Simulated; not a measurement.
PbI₂ (P-3m1), PBE+D3BJ with spin-orbit coupling, rigid bands. Condition of this run: functional PBE, cell relaxed with it. Band gap 1.38 eV, N_c = 7.38e18 cm⁻³ and N_v = 1.14e19 cm⁻³ at 300 K, conductivity masses along x (a = (4.56, 0.00, 0.00) Å; b = (-2.28, 3.95, 0.00) Å; c = (0.00, 0.00, 6.97) Å) of 0.238 mₑ (electrons) and 0.572 mₑ (holes). Take k_BT = 0.02585 eV.

### Question
Find the intrinsic carrier density and the intrinsic Fermi level.

### Answer
n_i = √(N_c N_v) exp(−E_g/2k_BT) = 9.17e18 × exp(−26.69) = 2.3e7 cm⁻³. The level lies (k_BT/2) ln(N_v/N_c) = 6 meV from mid-gap (positive towards the conduction band). Each 0.1 eV added to the gap lowers n_i by a factor of 6.9.

### Question
What thermal injection velocity √(2k_BT/πm) limits a ballistic channel along the direction named?

### Answer
1.10e7 cm/s for electrons and 7.11e6 cm/s for holes, a ratio of √(m_h/m_e) = 1.55, for dilute carriers.

### Question
A film of it is 8 nm thick, with its normal along the direction named. Estimate the confinement energies in an infinite well.

### Answer
ħ²π²/(2m t²) = 0.376 eV·nm²/(m/mₑ × t²) gives 24.7 meV for electrons and 10.3 meV for holes, so the gap would widen to about 1.41 eV. Finite barriers and nonparabolic bands lower this, and with several valleys or bands the heaviest mass along the normal sets the lowest level, not this average.

Rigid bands with the computed gap; masses take one relaxation time for all states. Geometry: cell and atoms relaxed with PBE+D3(BJ).
